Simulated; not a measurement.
A computed series for CsPbCl3: response to strain

Take CsPbCl3 in the cubic perovskite structure (space group Pm-3m, No. 221) as the base.

```yaml
crystal:
  lattice:
    - [5.61876, 0.00000, 0.00000]
    - [0.00000, 5.61876, 0.00000]
    - [0.00000, 0.00000, 5.61876]
  atoms:
    - { symbol: Cs, position: [0.00000, 0.00000, 0.00000] }
    - { symbol: Pb, position: [0.50000, 0.50000, 0.50000] }
    - { symbol: Cl, position: [0.00000, 0.50000, 0.50000] }
    - { symbol: Cl, position: [0.50000, 0.50000, 0.00000] }
    - { symbol: Cl, position: [0.50000, 0.00000, 0.50000] }
```

Cartesian axes are those of the cell as printed.

Strains are applied to the cell and any free atomic positions relax; under biaxial strain the out-of-plane vector relaxes too; under stress the whole cell relaxes.

Calculations: PBEsol, no SOC, earlier PAW set.

Notes on the quantities. pressure: mean of the normal stresses, compression positive; energy relative to the base: free energy F.

```tsv
change	gap character	pressure	band gap	energy relative to the base
base	–	0.00 GPa	1.84 eV	0 meV/atom
biaxial strain −4.69 %, plane normal [001], relaxed out of plane	direct at A	2.76 GPa	1.05 eV	+38 meV/atom
biaxial strain −4.77 %, plane normal [110], relaxed out of plane	direct at T	1.61 GPa	?	+23 meV/atom
biaxial strain −0.53 %, plane normal [111], relaxed out of plane	direct at T	?	1.81 eV	+0.1 meV/atom
uniaxial strain ε_zz = +1.05 %	direct at A	-0.25 GPa	1.84 eV	+0.7 meV/atom
uniaxial stress, 3 GPa tension along z	direct at A	–	1.65 eV	?
```

**Question.** What belongs in the blanks?

**Answer.** 
- biaxial strain −4.77 %, plane normal [110], relaxed out of plane, band gap: 1.24 eV
- biaxial strain −0.53 %, plane normal [111], relaxed out of plane, pressure: 0.08 GPa
- uniaxial stress, 3 GPa tension along z, energy relative to the base: +34 meV/atom

With Pb present, leaving out spin-orbit coupling can change the band edges. Beyond what the load breaks, stability against distortions was not tested. Many cubic perovskites are stable only at high temperature; tilts and polar distortions were not tested. This is not the structure that CsPbCl3 has at room temperature and ambient pressure. k-point labels follow each cell's own Brillouin zone.
